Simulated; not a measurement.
Coverage and cell size: Cl on the 1x1 (100) surface of rock-salt TiC (cut with top plane C + Ti), one adsorbate a cell, in each cell the lowest of the starts that converged. Energies against ½ Cl2(g), without dispersion, zero-point or thermal terms; small cells hold the layer to their symmetry. A negative adsorption energy means that the adsorbate is more stable on the surface than in its reference.

Host crystal: rock-salt TiC, a metal or without a clear band gap (PBE).

Level of theory: PBE (plane waves to 420 eV, PAW).

```tsv
area an adsorbate, end state	atoms	E_ads (eV)	height (Å)	Δ work function (eV)	rough cost
9 Å², bonded to Ti	9	___	2.39	2.61	very roughly 100 core-seconds
19 Å², bonded to Ti	17	-0.61	2.43	2.36	roughly 11 core-minutes
38 Å², bonded to Ti	33	___	2.48	1.93	around 21 core-minutes (rough)
```

**Question.** What belongs in the gaps?

**Answer.** 
- 9 Å², bonded to Ti, E_ads (eV): -0.36
- 38 Å², bonded to Ti, E_ads (eV): -0.90
